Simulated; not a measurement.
Start from GaN in the wurtzite structure (space group P6_3mc, No. 186; a = 3.2184 Å, c = 5.2432 Å). Axes: x lies along a and z along c of the hexagonal cell.

Level of theory: PBE (plane waves to 420 eV, PAW, no spin-orbit coupling).

Before the change:

Band gap: 1.71 eV
Pressure: 0.00 GPa

It is then changed as follows: the cell is compressed by 0.60 % along x with no lateral relaxation; the atoms relax in the strained cell.

Task: What happens to the band gap?

Result: The band gap grows by 0.01 eV, from 1.71 eV to 1.72 eV.

Task: What does the calculation give for the energy relative to the base after the change?

Result: The energy rises by 0.5 meV/atom.

Task: How does this affect the pressure?

Result: The pressure (mean of the normal stresses, compression positive) goes from zero to 1.05 GPa.

Whether these cells are dynamically stable was not tested.

The program is a code for electronic structure.
